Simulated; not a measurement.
Base system: AlN in the zinc blende structure (space group F-43m, No. 216; a = 4.4032 Å). Axes: x, y, z lie along the cube axes.

Level of theory: Kohn–Sham DFT with the PBE functional, run with PAW and 420 eV plane waves, without spin-orbit coupling.

Before the change:

- Pressure = 0.00 GPa
- Valley order = X along ⟨100⟩ 3.31 eV; Γ 3.98 eV
- Valence-band top at Γ = 0.00, 0.00, 0.00 eV

Modification: a pure shear with ε_xy = ε_yx = 0.0143, atoms relaxed at fixed cell.

Question: Estimate the effect on the pressure, valley order and valence-band top at Γ.

Answer: The pressure (mean of the normal stresses, compression positive) stays essentially unchanged (0.00 GPa against 0.06 GPa); the valley order (the lowest conduction-band minima on the path, energy above the VBM, named in the base's zone) goes from X along ⟨100⟩ 3.31 eV; Γ 3.98 eV to X along [001] 3.17 eV; X along [010] 3.19 eV; Γ 3.84 eV; the valence-band top at Γ (three highest levels, from the VBM) becomes 0.00, -0.12, -0.23 eV (base: 0.00, 0.00, 0.00 eV).

The levels and masses belong to the bands next to the band gap. The cells carry an imposed strain or load. Stability against distortions was not tested. This is not the structure that AlN has at room temperature and ambient pressure.
